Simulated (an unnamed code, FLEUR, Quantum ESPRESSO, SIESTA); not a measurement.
# NaI (Fm-3m, 2 atoms in the cell) computed with different codes at matched settings

Self-consistent single point.

```
NaI
1.0
    0.00000     3.23500     3.23500
    3.23500     0.00000     3.23500
    3.23500     3.23500     0.00000
Na I
1 1
Cartesian
  0.00000   0.00000   0.00000
  3.23500   3.23500   3.23500
```

Shared settings, as the unnamed code writes them: kpoints.mp_grid.grid = 9 9 9; magnetization.spin_orbit = true; scf.occupations.method = fermi_dirac; scf.occupations.width = 0.05 eV. Potentials and cutoffs stand in the table.

```json
[
 {"code": "unnamed code", "model": "PBE with spin-orbit coupling, default PAW files", "pressure (GPa)": "0.45", "gap on the mesh (eV)": "3.310", "cutoff": "420 eV"},
 {"code": "FLEUR", "model": "PBE, all-electron FLAPW (FLEUR), scalar-relativistic valence with spin-orbit coupling in second variation", "pressure (GPa)": "–", "gap on the mesh (eV)": "3.352", "cutoff": "Kmax 3.8 1/bohr"},
 {"code": "Quantum ESPRESSO", "model": "PBE, spin-orbit coupling, PseudoDojo fully relativistic norm-conserving (PBE) pseudopotentials", "pressure (GPa)": "0.46", "gap on the mesh (eV)": "3.305", "cutoff": "90 Ry"},
 {"code": "SIESTA", "model": "GGA PBE with spin-orbit coupling, numerical atomic orbitals DZP, PseudoDojo PBE fully relativistic norm-conserving potentials (rewritten from UPF to PSML)", "pressure (GPa)": "–", "gap on the mesh (eV)": "3.477", "cutoff": "grid 300 Ry"}
]
```

A dash marks a value that a program does not give, or that is left out as unsure.

Gaps are read on the mesh.

The spread over the programs that give each value: pressure within 0.01 GPa; gap on the mesh within 0.172 eV.

SIESTA uses small atom-centred bases, whose incompleteness enters pressures, forces and empty levels differently from a plane-wave cutoff. FLEUR treats all electrons, but the usual bases taken here (sphere radii, linearisation, local orbitals, empty states) were not tested for convergence, so the values are no reference for the others. In the gap, SIESTA (by 0.169) lies more than 0.12 eV from the median of the plane-wave programs.

The starting cell has typed, rounded lattice constants, without a prior relaxation at this level.

Left out of this page: Elk (with a known weakness of the program).

Keys are those of the unnamed code.
